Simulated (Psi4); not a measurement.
Psi4 1.11, HF/def2-svp, scf_type pk: Zr(F)(OH)3 ([OH][Zr]([OH])([OH])[F]), 8 atoms. The geometry is a generated start, not checked to be a minimum at this level.

task: energy
method: scf
basis: def2-svp
memory: 7 GB
e_convergence: 1e-08
d_convergence: 1e-07
guess: auto, which took SAD (default)
diis_max_vecs: 10 (default)
scf_initial_accelerator: adiis (default)
effective core potentials: those of the basis set, past Kr
basis functions: 102

```xyz
8

Zr     0.2130    -0.1882    -0.2149
F      1.6110     0.1639    -1.4238
O      0.8672    -0.5357     1.5099
H      1.0813     0.1719     2.1343
O     -0.5680     1.5190    -0.0917
H     -0.3107     2.1658    -0.7657
O     -1.0459    -1.4649    -0.7691
H     -1.8479    -1.8317    -0.3789
```
Charge 0, spin multiplicity 1.

The reference run uses exact four-centre integrals (scf_type = pk). One run each, on a shared machine, so no times are given.

Settings tried, all else as in the reference:
- scf_type = cd, cholesky_tolerance = 0.0001 (default)
- scf_type = cd, cholesky_tolerance = 1e-05
- scf_type = dfdirj+snlink
- scf_type = dfdirj+cosx
- scf_type = dfdirj+cosx, cosx_radial_points_final = 50, cosx_spherical_points_final = 194
- scf_type = cd, cholesky_tolerance = 1e-06
- scf_type = mem_df
- scf_type = dfdirj+link
- scf_type = dfdirj+cosx, cosx_radial_points_final = 75, cosx_spherical_points_final = 302
- scf_type = dfdirj+cosx, cosx_radial_points_final = 25, cosx_spherical_points_final = 50
- scf_type = cd, cholesky_tolerance = 0.001

Which of these stay within 0.10 meV/atom in energy of the reference run?

Within it: scf_type = cd, cholesky_tolerance = 1e-06; scf_type = dfdirj+cosx, cosx_radial_points_final = 75, cosx_spherical_points_final = 302. Outside: scf_type = dfdirj+cosx, cosx_radial_points_final = 50, cosx_spherical_points_final = 194; scf_type = cd, cholesky_tolerance = 0.0001 (default); scf_type = dfdirj+cosx; scf_type = dfdirj+link; scf_type = dfdirj+snlink; scf_type = cd, cholesky_tolerance = 1e-05; scf_type = mem_df; scf_type = cd, cholesky_tolerance = 0.001; scf_type = dfdirj+cosx, cosx_radial_points_final = 25, cosx_spherical_points_final = 50.

```csv
setting,energy against the reference
"scf_type = cd, cholesky_tolerance = 1e-06",−0.0029 meV/atom
"scf_type = dfdirj+cosx, cosx_radial_points_final = 75, cosx_spherical_points_final = 302",+0.042 meV/atom
"scf_type = dfdirj+cosx, cosx_radial_points_final = 50, cosx_spherical_points_final = 194",+0.14 meV/atom
"scf_type = cd, cholesky_tolerance = 0.0001 (default)",−0.16 meV/atom
scf_type = dfdirj+cosx,−0.20 meV/atom
scf_type = dfdirj+link,−0.33 meV/atom
scf_type = dfdirj+snlink,−0.33 meV/atom
"scf_type = cd, cholesky_tolerance = 1e-05",−0.58 meV/atom
scf_type = mem_df,+0.73 meV/atom
"scf_type = cd, cholesky_tolerance = 0.001",+1.3 meV/atom
"scf_type = dfdirj+cosx, cosx_radial_points_final = 25, cosx_spherical_points_final = 50",−2.1 meV/atom
```

Total energies are compared; such shifts often cancel in part in energy differences. The DFDIRJ builders fit J, which adds its shift to that of exchange. Psi4 runs the final COSX grid once, on the density of the start grid. No test of the SCF solution's stability was run. Also tried and not ranked: scf_type = direct (same energy as a listed run); scf_type = cd, cholesky_tolerance = 0.01 (possibly another state). The tolerance is a choice made for this comparison.
